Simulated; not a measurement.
## Effect of Zr → Ti on ZrN

Base system: ZrN in the rock salt structure (space group Fm-3m, No. 225; a = 4.5865 Å).

Now apply this change: full substitution Zr → Ti, then cell and atoms are relaxed.

All numbers come from r2SCAN, without spin-orbit coupling, earlier PAW set. k-mesh 19×19×19 (Γ-centred); smearing 0.05 eV (Fermi–Dirac), for the changed cell.

```tsv
quantity	base	changed	shift
volume per atom	12.06 Å³	9.48 Å³	-2.58 Å³
density	7.24 g/cm³	5.42 g/cm³	-1.827 g/cm³
lattice parameter a	4.586 Å	4.233 Å	-0.353 Å
space group	Fm-3m (No. 225)	Fm-3m (No. 225)	–
shortest interatomic distance	2.293 Å	2.117 Å	-0.1766 Å
band gap	zero	zero	–
```

Final structure:

```
TiN
1.0
    0.00000     2.11666     2.11666
    2.11666     0.00000     2.11666
    2.11666     2.11666     0.00000
N Ti
1 1
Direct
  0.00000   0.00000   0.00000
  0.50000   0.50000   0.50000
```

Stability against distortions was not tested. The final runs are not spin-polarised. An odd electron count without spin: TiN and ZrN.
